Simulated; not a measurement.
We consider antifluorite Li2Te, described by r²SCAN+SOC (PAW).

Settings: plane-wave cutoff 560 eV, 10×10×10 k mesh, Fermi–Dirac smearing 0.01 eV, PAW data made under PBE.

Energies at three volumes about the minimum:

```tsv
V (Å³/atom)	E − E_lowest (meV/atom)
22.557	0.80
23.018	0.00
23.478	0.74
```

Problem. Fit a parabola by hand: where is the minimum, what lattice constant follows, and what is the bulk modulus?

Solution. Slopes: (0.00 − 0.80)/(23.018 − 22.557) = -1.735 and (0.74 − 0.00)/(23.478 − 23.018) = 1.609 meV/Å³. Curvature E″ = 2 × (1.609 − (-1.735))/(23.478 − 22.557) = 7.262 meV/Å⁶. From the middle of the first interval, the slope vanishes at V0 = 22.7875 − (-1.735)/7.262 = 23.026 Å³/atom. B = V0 E″ = 23.026 × 7.262 meV/Å³ × 0.1602 GPa per meV/Å³ = 26.8 GPa. With 12 atoms in the cube, a = (12 × 23.026)^(1/3) = 6.513 Å. The full Birch–Murnaghan fit to all volumes gives V0 = 23.018 Å³/atom and B0 = 26.7 GPa.

Measured, for comparison: lattice constant a 6.517 Å (temperature not stated, not corrected to a static lattice; as tabulated in Syrotyuk et al. (2015), arXiv:1510.06546).
